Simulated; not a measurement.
Data:

End structure of the (100) surface of tetragonal PbTiO3 in its 1x1 cell (cut with top plane O + Pb, bottom plane O + Pb), relaxed from an ideal cut (the real face may reconstruct), outermost plane spacing 1.92 Å in the ideal cut (one of several cuts of this face), with 1 Pb, 1 O a cell over the bulk's ratio, from a spin-polarised start:

```xyz
17
Lattice="3.8390 0.0000 0.0000 0.0000 4.7810 0.0000 0.0000 0.0000 28.0000" Properties=species:S:1:pos:R:3 pbc="T T T"
O      1.9195     3.1269     8.3135
Pb     0.0000     4.5068     8.3060
O      0.0000     3.1243    10.1767
O      1.9195     0.7922    10.0674
Ti     1.9195     2.5509    10.1207
O      1.9195     3.0917    12.0838
Pb     0.0000     4.6611    12.1016
O      0.0000     3.0980    14.0000
O      1.9195     0.8170    14.0000
Ti     1.9195     2.5604    14.0000
O      1.9195     3.0917    15.9162
Pb     0.0000     4.6611    15.8984
O      0.0000     3.1243    17.8233
O      1.9195     0.7922    17.9326
Ti     1.9195     2.5509    17.8793
O      1.9195     3.1269    19.6865
Pb     0.0000     4.5068    19.6940
```

Set-up: 17 atoms, O10Pb4Ti3, 11.5 Å thick at the start; mesh 7x6x1; 0.025 eV smearing; dipole correction on; all atoms relaxed; held to the start's symmetry, so lower structures may exist; spin-polarised from one start with parallel moments (other orders not tried), no spin-orbit, no U. The starting moment vanished.

Question: Predict the ionisation potential (bulk valence edge below the top vacuum level) from the program with PBE.

Answer: 4.62 eV
